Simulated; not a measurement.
Given:

Host crystal: cubic SrTiO3, with a band gap (PBE, scalar-relativistic without spin-orbit coupling).

End structure of H on the 1x1 (100) surface of cubic SrTiO3 (a phase of room or higher temperature, not the 0 K ground state) (cut with top plane 2 O + Ti), one in a 1x1 cell, started at the site 'hollow O-O-Ti':

```yaml
crystal:
  lattice:
    - [3.93679, 0.00000, 0.00000]
    - [0.00000, 3.93679, 0.00000]
    - [0.00000, 0.00000, 27.00000]
  atoms:
    - { symbol: O, position: [0.00000, 0.50000, 0.35501] }
    - { symbol: O, position: [0.50000, 0.00000, 0.35501] }
    - { symbol: Ti, position: [0.50000, 0.50000, 0.35833] }
    - { symbol: O, position: [0.50000, 0.50000, 0.42677] }
    - { symbol: Sr, position: [0.00000, 0.00000, 0.42244] }
    - { symbol: O, position: [0.99110, 0.49000, 0.50020] }
    - { symbol: O, position: [0.49000, 0.99110, 0.50020] }
    - { symbol: Ti, position: [0.51772, 0.51772, 0.50036] }
    - { symbol: O, position: [0.49334, 0.49334, 0.57316] }
    - { symbol: Sr, position: [0.01253, 0.01253, 0.57608] }
    - { symbol: O, position: [0.98921, 0.49205, 0.64490] }
    - { symbol: O, position: [0.49205, 0.98921, 0.64490] }
    - { symbol: Ti, position: [0.52068, 0.52068, 0.64286] }
    - { symbol: H, position: [0.30570, 0.30570, 0.70259] }
```

Slab: 14 atoms, 7.8 Å thick at the start under the adsorbate (thin: gaps and levels are the slab's own); k 6x6x1, smearing 0.01 eV, dipole-corrected; 5 atoms held, the rest relaxed; symmetry of the start imposed; spin-polarised, ending with about 1.0 μB a cell; orders that need a larger cell were not tried, no spin-orbit, no U, no dispersion correction. At the end H lies 2.0 Å from Ti and 2.1 Å from two O, too far for a normal Ti-H or O-H bond: a weakly held atom that keeps its spin, in a structure held by the imposed symmetry. H bound to one surface O as a hydroxyl is expected to be more stable. In PBE the weakly held structure given here is, or lies within 0.03 eV of, the lowest of the few starts that converged, which is not to say the most stable site.

A negative adsorption energy means that the adsorbate is more stable on the surface than in its reference.

Predict the gap of the slab on its k-mesh from PBE run with an electronic-structure code.

0.47 eV

What change of the step from the bottom to the top vacuum level, against the clean slab does PBE give?

0.12 eV

Estimate the highest filled level below the top vacuum level that PBE returns for this input.

5.41 eV

Estimate the adsorption energy against ½ H2(g) that PBE returns for this input.

2.10 eV
